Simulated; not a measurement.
**A computed series for GaSe: thickness series**

The reference is GaSe in the beta-GaS type structure (space group P6_3/mmc, No. 194; a = 3.705 Å, c = 15.508 Å; layered, stacked along the Cartesian z axis).

Free-standing slabs (4 atom(s) a layer) normal to the stacking axis with 15 Å of vacuum; in-plane cell relaxed.

Levels (PAW): PBEsol-D3(BJ) (420 eV, without spin-orbit coupling); r2SCAN (500 eV, no spin-orbit coupling); HSE06 (420 eV, no spin-orbit coupling).

Band gaps by level, all at the geometries relaxed with PBEsol-D3(BJ):

| case | PBEsol-D3(BJ) | r2SCAN | HSE06 |
|---|---|---|---|
| base | 0.82 eV | 1.25 eV | 1.68 eV |
| 1 layer | 2.32 eV | 2.80 eV | 3.18 eV |
| 2 layers | 1.64 eV | 2.06 eV | 2.47 eV |

Single points use the geometry relaxed with PBEsol-D3(BJ). HSE06 was sampled on its mesh, a few special points and the semilocal edge points, so its gap is an upper bound. No phonon test of stability was made.
